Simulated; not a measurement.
Start of a relaxation of a bare NiAl wire along [100], square section, 5 atoms a period:

```xyz
5
Lattice="14.0000 0.0000 0.0000 0.0000 14.0000 0.0000 0.0000 0.0000 2.8900" Properties=species:S:1:pos:R:3 pbc="T T T"
Al     5.5550     5.5550     1.4450
Al     5.5550     8.4450     1.4450
Ni     7.0000     7.0000     0.0000
Al     8.4450     5.5550     1.4450
Al     8.4450     8.4450     1.4450
```

Level of theory: PBE (plane waves to 420 eV, PAW). Mesh 1×1×22. No spin polarisation, so a magnetic state wasn't tested. It repeats along c; a and b span vacuum. An idealised model, cut from the bulk lattice. Fermi–Dirac width 0.05 eV. Atoms and the period are free.

What does it relax into, and how much energy is released?

The free energy falls by 0.981 eV a period.

```xyz
5
Lattice="14.0000 0.0000 0.0000 0.0000 14.0000 0.0000 0.0000 0.0000 2.5271" Properties=species:S:1:pos:R:3 pbc="T T T"
Al     5.4865     5.4865     1.2636
Al     5.4865     8.5135     1.2636
Ni     7.0000     7.0000     0.0000
Al     8.5135     5.4865     1.2636
Al     8.5135     8.5135     1.2636
```
